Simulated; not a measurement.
**BaF2, element substitutions**

Base system: BaF$_{2}$ (space group P6_3/mmc, No. 194; a = 4.358 Å, c = 5.996 Å; the high-pressure Ni2In-type structure, relaxed here at zero pressure; at ambient conditions BaF2 is cubic fluorite).

Each row replaces one element on all its sites; cell and atoms are relaxed.

Computed with an electronic-structure code, PBEsol, PAW, cutoff 420 eV, spin-orbit coupling left out.

```tsv
case	c/a ratio	band gap	electron mass	shortest interatomic distance
base	1.376	5.98 eV	0.55 mₑ along c, 0.62 mₑ across (at K)	2.516 Å
F → Br	1.309	2.83 eV	0.51 mₑ along c, 0.39 mₑ across (at K)	3.164 Å
Ba → Mg	1.883	5.27 eV	0.47 mₑ (at Γ)	1.939 Å
Ba → Ca	1.472	6.02 eV	0.41 mₑ along c, 0.79 mₑ across (at Γ)	2.215 Å
```

Masses are band curvatures over ±0.01 Å⁻¹ around the edge. Whether these cells are dynamically stable was not tested. As relaxed here, BaBr2, MgF2 and CaF2 are hypothetical phases, not in the database extracts checked. MgF2 kept its space group but changed shape markedly on relaxing and may have left the parent's structure type.
